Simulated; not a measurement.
## L1₂ (Cu3Au-type) Pd₃Fe, enthalpy of formation

Reference value: -0.166 ± 0.03 eV/atom (measured, 298 K, copied from a table, unchecked, not corrected to a static lattice; as tabulated in Wang et al. (2021), doi:10.1038/s41598-021-94550-5).

| level (code) | value (eV/atom) |
|---|---|
| LDA | -0.049 |
| PBE | -0.102 |
| revPBE | [?] |
| rVV10 | -0.069 |
| r²SCAN | -0.165 |
| r²SCAN-D4 | -0.161 |
| r²SCAN+rVV10 | -0.163 |
| B3LYP (VWN-RPA form) | [?] |
| HSE06 | -0.361 |
| HSE06-D3(BJ) | -0.342 |
| r²SCAN0 | [?] |
| Hartree–Fock | [?] |

Complete the blanks.


- revPBE, value (eV/atom): -0.117
- B3LYP (VWN-RPA form), value (eV/atom): -0.304
- r²SCAN0, value (eV/atom): -0.410
- Hartree–Fock, value (eV/atom): -0.806

Differences against the reference: LDA +0.117 eV/atom, PBE +0.064 eV/atom, revPBE +0.049 eV/atom, rVV10 +0.097 eV/atom, r²SCAN +0.001 eV/atom, r²SCAN-D4 +0.005 eV/atom, r²SCAN+rVV10 +0.003 eV/atom, B3LYP (VWN-RPA form) -0.138 eV/atom, HSE06 -0.195 eV/atom, HSE06-D3(BJ) -0.176 eV/atom, r²SCAN0 -0.244 eV/atom, Hartree–Fock -0.640 eV/atom.

The reference is too small against the doubts on it for a ranking. Within the reference's own bar: r²SCAN, r²SCAN-D4, r²SCAN+rVV10.

The measured value isn't corrected to a static lattice, so vibrations enter the comparison. Spin-polarised runs: LDA (parallel moments), PBE (parallel moments), revPBE (parallel moments), rVV10 (parallel moments), r²SCAN (parallel moments), r²SCAN-D4 (parallel moments), r²SCAN+rVV10 (parallel moments), B3LYP (VWN-RPA form) (parallel moments), HSE06 (parallel moments), HSE06-D3(BJ) (parallel moments), r²SCAN0 (parallel moments), Hartree–Fock (parallel moments). Hartree–Fock: the cell is over a tenth larger than the published one: the level's own overestimate first of all, though another phase or state, or a fault of the published cell, is possible. Hartree–Fock: an element that serves as reference has a cell well above its measured volume. The elemental references are ferromagnetic bcc Fe and fcc Pd, the latter run without spin polarisation. Levels that favour a magnetic Pd, as r²SCAN and hybrids tend to, would give a less negative enthalpy with a spin-polarised Pd reference. Each level is taken at its own relaxed cell. Cutoffs and k meshes differ between the levels. The program's density-functional and Hartree–Fock values are scalar-relativistic unless marked +SOC, with PAW data made under PBE.

Differences are worked out from the printed values.
